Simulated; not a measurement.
**Converging the k-point mesh: ZrO₂ (I4mm, 3 atoms in the cell)**

```
ZrO2
1.0
    0.00000     2.55773     2.55773
    2.55773     0.00000     2.55773
    2.55773     2.55773     0.00000
Zr O
1 2
Direct
  0.00977   0.00977   0.99023
  0.25000   0.25000   0.25000
  0.75000   0.75000   0.75000
```

Computed with PBE, PAW files (plane waves).

Base settings: basis.ecutwfc = 420 eV; kpoints.mp_grid.grid = 8 8 8; hamiltonian.xc = pbe; hamiltonian.pseudopotentials = {kind: paw} (the program's default PAW files); scf.occupations.method = fermi_dirac; scf.occupations.width = 0.01 eV.

The second cell is the first with its lattice scaled by 0.98.

Only quantities that move along the ladder and can be compared are tabulated.

The count of work is k-points × plane waves × bands × iterations; it is no time. 

The starting cell has typed, rounded lattice constants, without a prior relaxation at this level. Its lattice was rescaled by up to half a per cent. One atom was moved a little off its site on purpose. The program's pressure includes its estimate of the finite-basis (Pulay) stress.

```tsv
kpoints.mp_grid.grid	free energy less the last step's (meV/atom)	energy of the compressed cell less the first (meV/atom)	pressure (GPa)	largest difference of a force vector from the last step's (eV/Å)	gap on the mesh (eV)	count of work / last
2 2 2	178.29	49.79	4.07	0.347	3.041	0.0044
3 3 3	1.39	32.71	0.26	0.022	3.856	0.0056
4 4 4	0.26	32.94	0.30	0.002	3.313	0.012
5 5 5	0.04	32.92	0.31	0.000	3.504	0.017
6 6 6	0.01	32.94	0.31	0.000	3.313	0.028
7 7 7	-0.03	32.95	0.31	0.000	3.400	0.038
8 8 8	-0.03	32.99	0.31	0.000	3.313	0.056
9 9 9	0.01	32.92	0.31	0.000	3.363	0.071
10 10 10	0.00	32.95	0.31	0.000	3.313	0.096
11 11 11	0.00	32.95	0.31	0.000	3.345	0.12
12 12 12	-0.01	32.97	0.31	0.000	3.313	0.15
13 13 13	-0.01	32.97	0.31	0.000	3.336	0.18
14 14 14	0.00	32.95	0.31	0.000	3.313	0.23
16 16 16	-0.01	32.96	0.31	0.000	3.313	0.33
18 18 18	0.00	32.96	0.31	0.000	3.313	0.45
20 20 20	0.00	32.95	0.31	0.000	3.313	0.60
22 22 22	0.00	32.95	0.31	0.000	3.313	0.78
24 24 24	0.00	32.96	0.31	0.000	3.313	1.0
```

Coarsest kpoints.mp_grid.grid that holds the energy of the compressed cell less the first within 1 meV/atom of the last step, with all finer ones: 3 3 3, at 0.0056 of the last step's count of work; the step before is off by 17 meV/atom.

Coarsest kpoints.mp_grid.grid that holds the free energy within 0.5 meV/atom of the last step, with all finer ones: 4 4 4, at 0.012 of the last step's count of work; the step before is off by 1.4 meV/atom.

The energy difference between the two cells stays within 1 meV/atom of the last step's from 3 3 3 on, the total only from 4 4 4 on: much of the error is common to both cells and cancels.

The gap on the mesh jumps up and down from mesh to mesh; it is no smooth measure of convergence.

Keys are those of the program.
